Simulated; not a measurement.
# V2N: element substitutions

Consider V₂N (space group P-31m, No. 162; a = 4.850 Å, c = 4.490 Å; a cell from a computed database, its experimental status unchecked).

Each row replaces one element on all its sites; cell and atoms are relaxed.

Method: PBEsol, no spin-orbit coupling.

For the base:

The volume per atom comes out as 10.16 Å³.

The aim is a volume per atom between 20.56 Å³ and 21.99 Å³. Which of these changes reaches it?
A. N → Sb
B. N → I
C. N → O

B, N → I. It gives 21.48 Å³; N → Sb gives 19.11 Å³; N → O gives 10.32 Å³. Changes not listed may reach it too

Stability against distortions was not tested. As relaxed here, V2Sb, V2I and V2O are hypothetical phases, not in the database extracts checked. Seeded moments were not kept for N → Sb, the base, N → I and N → O. No Hubbard U is applied, and correlation can decide whether such a compound is a metal. All final runs are without spin polarisation. An odd electron count without spin: V2Sb, V2N and V2I.
